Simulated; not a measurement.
Start of a relaxation of (MgO)2/(ZnO)4 rock salt (110) superlattice on MgO (ZnO held in this type, which need not be the stable form):

```
CELL_PARAMETERS angstrom
      3.00776     0.00000     0.00000
      0.00000     4.25361     0.00000
      0.00000     0.00000     9.21578
ATOMIC_POSITIONS crystal
  Mg 0.00000 0.00000 0.00000
  O  0.00000 0.50000 0.00000
  Mg 0.50000 0.50000 0.16319
  O  0.50000 0.00000 0.16319
  Zn 0.00000 0.00000 0.32898
  O  0.00000 0.50000 0.32898
  Zn 0.50000 0.50000 0.49739
  O  0.50000 0.00000 0.49739
  Zn 0.00000 0.00000 0.66580
  O  0.00000 0.50000 0.66580
  Zn 0.50000 0.50000 0.83420
  O  0.50000 0.00000 0.83420
```

These are PBE (plane waves to 420 eV, PAW) values and carry that method's errors. No spin–orbit coupling. Its k-point mesh 8×6×3, Fermi–Dirac width 0.01 eV.

Held fixed: cell quantities a, b, angles; free forces relaxed under 0.02 eV/Å.

### Question
What does it relax into, and how much energy is released?

### Answer
The energy falls by 0.028 eV, and the end has space group Pmmn, which the start had and the run cannot lower.

```
CELL_PARAMETERS angstrom
      3.00776     0.00000     0.00000
      0.00000     4.25361     0.00000
      0.00000     0.00000     9.21391
ATOMIC_POSITIONS crystal
  Mg 0.00000 0.00000 0.99792
  O  0.00000 0.50000 0.00369
  Mg 0.50000 0.50000 0.16526
  O  0.50000 0.00000 0.15950
  Zn 0.00000 0.00000 0.32850
  O  0.00000 0.50000 0.32688
  Zn 0.50000 0.50000 0.49676
  O  0.50000 0.00000 0.49733
  Zn 0.00000 0.00000 0.66642
  O  0.00000 0.50000 0.66586
  Zn 0.50000 0.50000 0.83469
  O  0.50000 0.00000 0.83631
```
